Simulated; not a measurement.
Worked example: self-consistent single point of a (111) slab of Pd (cut from a parent of space group no. 225; 20 atoms in the cell) in the unnamed code

Level of theory: PBE, PAW files (plane waves; the unnamed code).

Input:

Unnamed-code input:
```yaml
# Pd
crystal:
  lattice:
    - [5.618012, 0.000000, 0.000000]
    - [2.809005, 4.865340, 0.000000]
    - [0.000000, 0.000000, 21.046600]
  atoms:
    - { symbol: Pd, position: [0.833333, 0.833333, 0.285082] }
    - { symbol: Pd, position: [0.333333, 0.333333, 0.285082] }
    - { symbol: Pd, position: [0.833333, 0.333333, 0.285082] }
    - { symbol: Pd, position: [0.333333, 0.833333, 0.285082] }
    - { symbol: Pd, position: [0.500000, 0.500000, 0.392543] }
    - { symbol: Pd, position: [0.000000, 0.000000, 0.392543] }
    - { symbol: Pd, position: [0.500000, 0.000000, 0.392543] }
    - { symbol: Pd, position: [1.000000, 0.500000, 0.392543] }
    - { symbol: Pd, position: [0.166667, 0.166667, 0.500000] }
    - { symbol: Pd, position: [0.666667, 0.666667, 0.500000] }
    - { symbol: Pd, position: [0.166667, 0.666667, 0.500000] }
    - { symbol: Pd, position: [0.666667, 0.166667, 0.500000] }
    - { symbol: Pd, position: [0.833333, 0.833333, 0.607462] }
    - { symbol: Pd, position: [0.333333, 0.333333, 0.607462] }
    - { symbol: Pd, position: [0.833333, 0.333333, 0.607462] }
    - { symbol: Pd, position: [0.333333, 0.833333, 0.607462] }
    - { symbol: Pd, position: [0.500000, 0.500000, 0.714918] }
    - { symbol: Pd, position: [1.000000, 0.000000, 0.714918] }
    - { symbol: Pd, position: [0.500000, 0.000000, 0.714918] }
    - { symbol: Pd, position: [1.000000, 0.500000, 0.714918] }
basis:
  ecutwfc: 420.0
kpoints:
  mp_grid: { grid: [6, 6, 1] }
hamiltonian:
  xc: pbe
  pseudopotentials: { paw: { folder: ./paw }, kind: paw }
scf:
  occupations: { method: methfessel_paxton, width: 0.1 }
output:
  forces: true
  eigenvalues: true
  stress: true
```

Output (repeated stretches shortened):

```
WARN the atoms were moved onto the symmetric positions of the space group found under crystal.symmetry.tolerance 1.0e-5 (fractional …
WARN dft: RAYON_NUM_THREADS=1 ignored (pool sized by the plan → 1); use --threads N
Pseudopotentials: kind: paw
Pseudopotential: Pd, paw, valence charge 18
Crystal: 20 atoms, lattice volume = 575.278 Å³
Basis set: ecut = 420 eV, 11267 PW (Γ), exchange–correlation on 80×80×288 points (8 copies of the dense FFT grid, shifted against one another)
Bands: 216, of which v1, the nominal top of the filled ones, is band 180 counted from 1 (179 counted from 0)
Symmetry: 48 space group operations
Space group: P-3m1 (ITA 164), of the structure as read, at distance tolerance 8.3e-5 Å
k-points: 7 of 36
Initial density: superposition of atomic densities (neutral atoms: chi_scale 0, normalization atom)
Initial wavefunctions: pseudopotential atomic-orbital guess
Eigensolver: davidson
Functional: x = pbe(κ = 0.804, μ = 0.2195149727645171), c = pbe(β = 0.06672455060314922)
SCF iter   1: F=—  HF=-139472.882521 eV  |F-HF|=—  |Δ(HF+E_count)|=         —  Δρ=1.16e-1  dr2=1.02e2  ethr=3.10e-3  ⟨swp⟩=5.9  Hψ=5456  notcnv=0  defer=38
all-band conjugate gradients solve this SCF's bands
preconditioner: auto → LDOS
SCF iter   2: F=—  HF=-139483.081883 eV  |F-HF|=—  |Δ(HF+E_count)|=    1.02e1  S|Δr|=    0.00e0  Δρ=1.46e-1  dr2=1.25e2  ethr=3.10e-3  ⟨swp⟩=3.9  Hψ=3895  notcnv=0  defer=161
SCF iter   3: F=—  HF=-139453.949601 eV  |F-HF|=—  |Δ(HF+E_count)|=    2.91e1  S|Δr|=    0.00e0  Δρ=2.63e-2  dr2=9.65e0  ethr=3.10e-3  ⟨swp⟩=2.7  Hψ=3087  notcnv=0  defer=177
SCF iter   4: F=—  HF=-139453.693893 eV  |F-HF|=—  |Δ(HF+E_count)|=   2.56e-1  S|Δr|=    0.00e0  Δρ=7.63e-3  dr2=3.71e0  ethr=2.68e-3  ⟨swp⟩=2.1  Hψ=1988  notcnv=0  defer=173
SCF iter   5: F=—  HF=-139453.439982 eV  |F-HF|=—  |Δ(HF+E_count)|=   2.54e-1  S|Δr|=    0.00e0  Δρ=5.01e-3  dr2=2.47e-1  ethr=1.03e-3  ⟨swp⟩=2.0  Hψ=1969  notcnv=0  defer=173
SCF iter   6: F=—  HF=-139453.411314 eV  |F-HF|=—  |Δ(HF+E_count)|=   2.87e-2  S|Δr|=    0.00e0  Δρ=1.72e-3  dr2=5.52e-2  ethr=6.85e-5  ⟨swp⟩=2.0  Hψ=1970  notcnv=0  defer=173
SCF iter   7: F=—  HF=-139453.408608 eV  |F-HF|=—  |Δ(HF+E_count)|=   2.71e-3  S|Δr|=    0.00e0  Δρ=7.99e-4  dr2=1.23e-2  ethr=1.53e-5  ⟨swp⟩=1.7  Hψ=1774  notcnv=0  defer=173
SCF iter   8: F=—  HF=-139453.408912 eV  |F-HF|=—  |Δ(HF+E_count)|=   3.05e-4  S|Δr|=    0.00e0  Δρ=3.43e-4  dr2=1.49e-3  ethr=3.41e-6  ⟨swp⟩=2.0  Hψ=1720  notcnv=0  defer=173
SCF iter   9: F=—  HF=-139453.408991 eV  |F-HF|=—  |Δ(HF+E_count)|=   7.83e-5  S|Δr|=    0.00e0  Δρ=2.18e-4  dr2=6.03e-4  ethr=4.13e-7  ⟨swp⟩=1.7  Hψ=1732  notcnv=0  defer=173
SCF iter  10: F=—  HF=-139453.408911 eV  |F-HF|=—  |Δ(HF+E_count)|=   7.99e-5  S|Δr|=    0.00e0  Δρ=1.13e-4  dr2=1.94e-4  ethr=1.68e-7  ⟨swp⟩=1.4  Hψ=1379  notcnv=0  defer=173
SCF iter  11: F=—  HF=-139453.408908 eV  |F-HF|=—  |Δ(HF+E_count)|=   2.27e-6  S|Δr|=    0.00e0  Δρ=4.32e-5  dr2=3.46e-5  ethr=5.38e-8  ⟨swp⟩=1.1  Hψ=1356  notcnv=0  defer=173
SCF iter  12: F=—  HF=-139453.409287 eV  |F-HF|=—  |Δ(HF+E_count)|=   3.79e-4  S|Δr|=    0.00e0  Δρ=1.12e-5  dr2=1.88e-6  ethr=9.62e-9  ⟨swp⟩=1.6  Hψ=1597  notcnv=0  defer=173
SCF iter  13: F=—  HF=-139453.409287 eV  |F-HF|=—  |Δ(HF+E_count)|=   4.04e-8  S|Δr|=    0.00e0  Δρ=9.12e-6  dr2=7.07e-7  ethr=5.21e-10  ⟨swp⟩=2.1  Hψ=2046  notcnv=0  defer=173
SCF iter  14: F=-139453.409287 eV  HF=-139453.409287 eV  |F-HF|=7.61e-8  |Δ(HF+E_count)|=   5.17e-8  S|Δr|=    0.00e0  Δρ=2.92e-6  dr2=8.99e-8  ethr=2.78e-11  ⟨swp⟩=13.1  Hψ=7789  notcnv=0
SCF 1 converged in 14 iterations: F = -139453.409287 eV  dr2 = 8.99e-8
SCF converged after 14 iterations
Stability not checked (fill_not_monotonic)
Free energy (F): -139453.409287 eV
Harris-Foulkes:  -139453.409287 eV  (|F-HF|=7.61e-8)
Internal energy: -139453.378530 eV  (E = F + TS)
E sigma→0 (E₀):  -139453.401598 eV
Entropy (-TS):   -0.030758 eV (-1.538 meV/atom)
Fermi energy:    7.499815 eV
--- Per-component energies (eV) ---
  E_band       = -7038.815339
  E_kinetic    = 8954.500397
  E_local      = -371360.983650  (includes V_loc(G=0)·N_el)
  E_nonlocal   = 7418.727483
  E_hartree    = 179985.385109
  E_xc         = -2755.394789
  E_vxc        = -3482.564842  (∫ρ·V_xc dr)
  E_paw        = -76220.978215  (= ΣΔE_a)
  E_vpaw       = -8539.255855  (= ΣTr[D̂ρ^β])
  E_aug_tail   = 0.004856  (compensation charges beyond the density's cutoff)
  E_ewald      = 114525.360278
  E_smearing   = -0.030758  (= −TS)
  E_closure    = 0.000000  (closes the sum)
  Σ components = -139453.409287   (vs F -139453.409287, Δ=0.00e0)
--- Forces (eV/Å), atoms counted from 1 ---
  atom   1  Pd     0.00000000     0.00000000    -0.00147606
  atom   2  Pd     0.00000000     0.00000000    -0.00147606
  atom   3  Pd    -0.00000000     0.00000000    -0.00147606
  atom   4  Pd     0.00000000     0.00000000    -0.00147606
  atom   5  Pd     0.00000000    -0.00000000     0.09761592
  atom   6  Pd    -0.00000000    -0.00000000     0.09761592
  atom   7  Pd     0.00000000    -0.00000000     0.09761592
  atom   8  Pd    -0.00000000    -0.00000000     0.09761592
  atom   9  Pd    -0.00000000    -0.00000000     0.00000000
  atom  10  Pd     0.00000000    -0.00000000     0.00000000
  atom  11  Pd    -0.00000000     0.00000000     0.00000000
  atom  12  Pd     0.00000000     0.00000000     0.00000000
  atom  13  Pd     0.00000000     0.00000000    -0.09761592
  atom  14  Pd     0.00000000     0.00000000    -0.09761592
  atom  15  Pd     0.00000000     0.00000000    -0.09761592
  atom  16  Pd     0.00000000     0.00000000    -0.09761592
  atom  17  Pd    -0.00000000    -0.00000000     0.00147606
  atom  18  Pd     0.00000000    -0.00000000     0.00147606
  atom  19  Pd     0.00000000    -0.00000000     0.00147606
  atom  20  Pd     0.00000000    -0.00000000     0.00147606
  max |Σ_I F_I| component: 2.10e-17 eV/Å
--- Stress (GPa, compression-positive) ---
       -3.300523      -0.000000       0.000000
        0.000000      -3.300523      -0.000000
        0.000000       0.000000      -0.477184
  P = ⅓ Tr σ = -2.3594 GPa (-23.594 kbar)
  The stress holds the Pulay correction. Without it, at fixed plane waves, as pw.x and ABINIT print it: P = -2.3874 GPa
--- Band table (eV; the first three rows and the last of 7) ---
  k-point 0: bands = ["-76.4870", "-76.4539", "-76.4539", "-76.4539", "-76.4459", "-76.4392", "-76.4182", "-76.4182", "-76.4182", "-76.4174", "-76.4174", "-76.4174", "-76.0775", "-76.0775", "-76.0502", "-76.0502", "-76.0502", "-76.0502", "-76.0502", [...]
  k-point 1: bands = ["-76.4848", "-76.4562", "-76.4539", "-76.4539", "-76.4440", "-76.4377", "-76.4201", "-76.4188", "-76.4182", "-76.4182", "-76.4174", "-76.4174", "-76.0757", "-76.0757", "-76.0521", "-76.0521", "-76.0502", "-76.0502", "-76.0502", [...]
  k-point 2: bands = ["-76.4789", "-76.4623", "-76.4539", "-76.4539", "-76.4390", "-76.4336", "-76.4252", "-76.4227", "-76.4182", "-76.4182", "-76.4174", "-76.4174", "-76.0707", "-76.0707", "-76.0571", "-76.0571", "-76.0502", "-76.0502", "-76.0502", [...]
  k-point 6: bands = ["-76.4665", "-76.4665", "-76.4665", "-76.4496", "-76.4286", "-76.4286", "-76.4286", "-76.4254", "-76.4254", "-76.4254", "-76.4148", "-76.4148", "-76.0605", "-76.0605", "-76.0605", "-76.0605", "-76.0605", "-76.0605", "-76.0468", [...]
```

The run converged in 14 iterations.

The starting cell comes from a database of computed structures (which also holds hypothetical and non-ambient phases and stackings), without a prior relaxation at this level. The slab is cut from that crystal, and its faces are unrelaxed. Its lattice was rescaled in the plane by a random factor within 2.5 % of one. Spin polarisation is off.

Cost on one core of a shared machine: roughly 50 s.
